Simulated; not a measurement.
Functionals compared on H2O on monolayer 1H WS2, one in a 3x3 cell, started at the site 'bridge S-S (span 3.2 Å)', in the program (plane waves, PAW). The structure was relaxed with PBE; the other rows are single points on it, each with its references at the same level. Cutoff 420 eV (500 eV for r2SCAN). All four functionals used the same 2x2x1 mesh.

Host crystal: monolayer 1H WS2, with a band gap (PBE, scalar-relativistic without spin-orbit coupling).

Slab: 30 atoms; k 2x2x1, smearing 0.01 eV, dipole-corrected; 1 atoms held, the rest relaxed; no symmetry held; no spin, no spin-orbit, no U, no dispersion correction. At the end no host atom lies within bonding distance. In PBE it is, or lies within 0.03 eV of, the lowest of the starts that converged. These notes are the PBE run's. Adsorption energies are against H2O(g). A negative adsorption energy means that the adsorbate is more stable on the surface than in its reference.

```tsv
functional	adsorption energy (eV)	rough cost of the single point
PBE	-0.04	–
RPBE	0.00	around 70 core-seconds (rough)
r2SCAN	…	around 3 core-minutes (rough)
HSE06	-0.03	about 50 core-minutes (a rough figure)
```

What belongs in the gaps?


- r2SCAN, adsorption energy (eV): -0.06

The program is a quantum-chemistry and plane-wave code.
